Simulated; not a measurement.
## (BeTe)12/(MgSe)3 zinc blende (111) superlattice on BeTe (MgSe held in this type, which need not be the stable form)

A (111) superlattice of 12 double layers of BeTe and 3 of MgSe (both in the zinc blende type), in-plane lattice that of BeTe; the cell holds Be12Te12Mg3Se3 (MgSe held in this type, which need not be the stable form). Offsets are the edge of MgSe less that of BeTe.

Levels used, each named beside its values: PBE (plane waves to 420 eV, PAW); HSE06 (plane waves to 420 eV, PAW). Geometries and values that name no level are of the first. Spin–orbit coupling is left out; with elements this heavy it can move edges by tenths of an eV. Its k-point mesh 9×9×1, Fermi–Dirac width 0.01 eV. HSE06 ran on meshes of its own (6×6×2); its edges and gaps are taken over the mesh and over extra points off it, mostly where PBE has its edges.

| Item | Value |
|---|---|
| period | 50.21 Å |
| in-plane lattice vector | 4.005 Å |
| strain of bulk MgSe held on this lattice, in plane and along the normal | -5.52 %, then +4.24 % |
| PBE gap of the superlattice over the mesh and listed points off it | 0.95 eV |
| slope of the mean potential energy in BeTe | +1.4 MV/cm × e |
| slope of the mean potential energy in MgSe | -2.4 MV/cm × e |
| valence offset, MgSe less BeTe (PBE) | -1.21 eV |
| valence offset, MgSe less BeTe (HSE06 edges on the PBE line-up) | -1.40 eV |
| conduction offset, MgSe less BeTe (HSE06 edges on the PBE line-up) | -0.72 eV |
| alignment (HSE06 edges on the PBE line-up) | type II (staggered) |

```yaml
crystal:
  lattice:
    - [4.00496, 0.00000, 0.00000]
    - [-2.00248, 3.46840, 0.00000]
    - [0.00000, 0.00000, 50.21198]
  atoms:
    - { symbol: Be, position: [0.00000, 0.00000, 0.99981] }
    - { symbol: Te, position: [0.00000, 0.00000, 0.04861] }
    - { symbol: Be, position: [0.33333, 0.66667, 0.06488] }
    - { symbol: Te, position: [0.33333, 0.66667, 0.11373] }
    - { symbol: Be, position: [0.66667, 0.33333, 0.13006] }
    - { symbol: Te, position: [0.66667, 0.33333, 0.17893] }
    - { symbol: Be, position: [0.00000, 0.00000, 0.19527] }
    - { symbol: Te, position: [0.00000, 0.00000, 0.24414] }
    - { symbol: Be, position: [0.33333, 0.66667, 0.26048] }
    - { symbol: Te, position: [0.33333, 0.66667, 0.30934] }
    - { symbol: Be, position: [0.66667, 0.33333, 0.32568] }
    - { symbol: Te, position: [0.66667, 0.33333, 0.37452] }
    - { symbol: Be, position: [0.00000, 0.00000, 0.39086] }
    - { symbol: Te, position: [0.00000, 0.00000, 0.43968] }
    - { symbol: Be, position: [0.33333, 0.66667, 0.45600] }
    - { symbol: Te, position: [0.33333, 0.66667, 0.50481] }
    - { symbol: Be, position: [0.66667, 0.33333, 0.52112] }
    - { symbol: Te, position: [0.66667, 0.33333, 0.56990] }
    - { symbol: Be, position: [0.00000, 0.00000, 0.58620] }
    - { symbol: Te, position: [0.00000, 0.00000, 0.63497] }
    - { symbol: Be, position: [0.33333, 0.66667, 0.65126] }
    - { symbol: Te, position: [0.33333, 0.66667, 0.70001] }
    - { symbol: Be, position: [0.66667, 0.33333, 0.71608] }
    - { symbol: Te, position: [0.66667, 0.33333, 0.76463] }
    - { symbol: Mg, position: [0.00000, 0.00000, 0.79142] }
    - { symbol: Se, position: [0.00000, 0.00000, 0.84279] }
    - { symbol: Mg, position: [0.33333, 0.66667, 0.86316] }
    - { symbol: Se, position: [0.33333, 0.66667, 0.91460] }
    - { symbol: Mg, position: [0.66667, 0.33333, 0.93497] }
    - { symbol: Se, position: [0.66667, 0.33333, 0.98689] }
```
